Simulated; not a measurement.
Structure of amorphous Nb24O60 (periodic cell):

```xyz
84
Lattice="10.9333 -0.0083 -0.0937 -0.0083 10.8267 -0.1422 -0.0937 -0.1422 10.9136" Properties=species:S:1:pos:R:3 pbc="T T T"
Nb     3.6269     0.0156     7.2545
Nb     8.4073     4.9647     7.4160
Nb     8.3042    -0.0846     8.1978
Nb     5.6219     0.2593     1.9630
Nb     5.2867     4.4236    -0.0879
Nb     5.0788     3.4270     3.6445
Nb     6.5291     8.8746     6.3793
Nb     4.7759     6.4175     7.9924
Nb     7.1822     6.2009     4.1176
Nb     2.6022     8.8091     9.9929
Nb     8.5596     2.6688     3.0357
Nb    10.7298     7.7930     7.8835
Nb     8.9984     4.7831     0.0839
Nb     1.1552     0.7302     1.8321
Nb     1.2336     3.9825     3.5711
Nb    10.3448     7.1771     2.2593
Nb     5.7343     2.7988     7.4192
Nb     2.8490     8.5823     2.1914
Nb    10.1703     1.9877     5.7512
Nb     3.4979     6.5583     4.5314
Nb     1.6025     3.5379    10.6748
Nb     8.6609    10.5011     0.8414
Nb     0.8101     9.4973     4.7549
Nb     1.8336     4.3801     7.1352
O      6.7147     9.8430     8.2720
O      2.0676    10.0668     0.5286
O      5.2414     5.8956     9.7091
O      7.3288     3.9882     3.4766
O      7.0598     1.5741     7.6825
O      3.2947     3.5514     3.8898
O      1.5377     1.9741     3.0806
O      5.0404    10.0465     6.1575
O      9.7284     1.1495     7.3337
O      6.4277     7.3430     7.5187
O      9.1904     3.4091     1.3580
O      5.1397     3.8131     1.7425
O      7.7160     1.1478     2.1572
O      0.9880     7.9882     9.4619
O      9.4072     3.7065     6.5833
O      8.1795     5.8310     5.5707
O      8.6551     0.1510    10.0902
O      0.5327     8.3973     6.3880
O      8.5762     1.7402     4.7726
O     -0.0211     4.3054    10.5867
O      7.1439     4.9712     0.3556
O      3.2099    10.2705     8.8529
O      8.6527     4.2264     9.1595
O      1.0027     3.0985     5.8998
O     10.3447     3.1691     3.7709
O      4.2652     7.2167     6.0438
O      6.5015     4.6358     7.5057
O      1.6329    10.1158     3.0104
O      6.5961     7.9386     4.6900
O      9.5497     8.9911     1.1823
O      2.0648     5.3723     4.9532
O      2.4170     8.1988     4.2561
O      1.7032     3.3752     8.7018
O      9.6484     6.4520     0.5636
O      5.4479     3.0468     9.5146
O     10.2501     0.7698     1.7441
O      3.6052     8.0204     0.3648
O      1.6063     1.8869     0.3237
O      9.6934     9.2710     8.2336
O     -0.0239     0.3273     5.0987
O      8.1113     9.7979     6.1991
O      8.3445     6.7387     2.8391
O      6.9173     9.8244     1.0325
O     10.4502     8.5073     3.7627
O      0.0289     5.6766     3.2184
O      1.1205     7.7281     1.7443
O      3.2454     4.4661    10.7230
O      0.8785     5.8415     7.5351
O      9.2673     6.5948     7.9336
O      2.2315    10.5079     6.0428
O      3.8171     6.9803     2.6744
O      5.3837     1.5820     3.3689
O      5.2786     5.4818     4.1768
O      4.8836     0.9822     0.5882
O      3.7142     4.8584     7.3479
O      4.2964     9.8220     2.4294
O      3.6111     7.6883     8.5892
O      3.9961     1.8331     7.4052
O      1.6378     4.2002     1.8463
O      5.6282     3.0072     5.5877
```

The numbers are results of PBE, scalar-relativistic without spin-orbit coupling (plane waves to 420 eV, PAW), not measurements.

A CHGNet melt-quench gave the starting glass, which DFT then relaxed. O atoms were pushed apart under 1.9 Å during the dynamics, to hinder bonds among them. The hot cell started wider than the set density and was brought back towards it in steps. It is the lowest in DFT energy of 4 quenches. It is a model cell: composition and starting density were chosen by hand, and all elements were melted together. No dispersion term was used. A short ab initio anneal came between quench and relaxation. Its density started from a set value of 4.10 and ended at 4.10 g/cm³. Cooling (nominally 84 K/ps over its main leg) ran many orders faster than in experiment, which tends to leave more defects and strain. One small periodic cell is one sample of the glass; other quenches scatter about these values. The volume was held where the preparation left it and the shape relaxed, at a PBE pressure of 0.7 GPa. Stress components on the final sampling reach 0.8 GPa.

Bonds are counted up to Nb-Nb 3.12 Å, Nb-O 2.62 Å, O-O 1.58 Å. Two cations that share two anions don't count as bonded, nor two that share one unless they lie closer than Nb-Nb 3.04 Å.

Task: Give the coordination numbers, mean bond lengths and angles.

Result: 
```json
{
  "Mean coordination of Nb by anions": "5.38 (1 with 4, 15 with 5, 6 with 6, 2 with 7)",
  "Mean coordination of O": "2.15 (1 with 1, 49 with 2, 10 with 3)",
  "Mean Nb-O bond": "1.982 Å (spread 0.151 Å, 129 counted)",
  "Bond angle at Nb": "mean 105.3°, spread 27.5°",
  "Bond angle at O": "mean 135.0°, spread 21.5°"
}
```

Task: List the pairs of like atoms that count as bonded by the rules above.

Result: There are none by these rules.

Task: What Bader charges do the atoms carry, from a run on the zone centre alone?

Result: Means (range): Nb +2.72 e (+2.62 to +2.79), O -1.09 e (-1.23 to -0.90).
| atom | charge (e) |
|---|---|
| Nb1 | +2.66 |
| Nb2 | +2.74 |
| Nb3 | +2.76 |
| Nb4 | +2.62 |
| Nb5 | +2.74 |
| Nb6 | +2.74 |
| Nb7 | +2.71 |
| Nb8 | +2.73 |
| Nb9 | +2.69 |
| Nb10 | +2.72 |
| Nb11 | +2.74 |
| Nb12 | +2.73 |
| Nb13 | +2.73 |
| Nb14 | +2.71 |
| Nb15 | +2.75 |
| Nb16 | +2.78 |
| Nb17 | +2.70 |
| Nb18 | +2.75 |
| Nb19 | +2.76 |
| Nb20 | +2.69 |
| Nb21 | +2.72 |
| Nb22 | +2.68 |
| Nb23 | +2.79 |
| Nb24 | +2.67 |
| O25 | -1.03 |
| O26 | -1.16 |
| O27 | -1.05 |
| O28 | -1.15 |
| O29 | -1.06 |
| O30 | -1.05 |
| O31 | -1.01 |
| O32 | -1.10 |
| O33 | -1.06 |
| O34 | -1.09 |
| O35 | -1.11 |
| O36 | -1.11 |
| O37 | -1.19 |
| O38 | -1.09 |
| O39 | -1.07 |
| O40 | -1.07 |
| O41 | -1.10 |
| O42 | -1.09 |
| O43 | -1.04 |
| O44 | -1.06 |
| O45 | -1.10 |
| O46 | -1.11 |
| O47 | -1.09 |
| O48 | -1.19 |
| O49 | -1.16 |
| O50 | -1.11 |
| O51 | -1.17 |
| O52 | -1.17 |
| O53 | -1.11 |
| O54 | -1.03 |
| O55 | -1.15 |
| O56 | -1.16 |
| O57 | -1.09 |
| O58 | -1.06 |
| O59 | -1.06 |
| O60 | -1.12 |
| O61 | -1.01 |
| O62 | -1.10 |
| O63 | -1.06 |
| O64 | -1.07 |
| O65 | -1.03 |
| O66 | -1.07 |
| O67 | -1.07 |
| O68 | -1.06 |
| O69 | -1.05 |
| O70 | -1.09 |
| O71 | -1.10 |
| O72 | -1.05 |
| O73 | -1.10 |
| O74 | -1.06 |
| O75 | -1.05 |
| O76 | -1.11 |
| O77 | -1.23 |
| O78 | -0.90 |
| O79 | -1.18 |
| O80 | -1.11 |
| O81 | -1.08 |
| O82 | -1.11 |
| O83 | -0.99 |
| O84 | -1.07 |
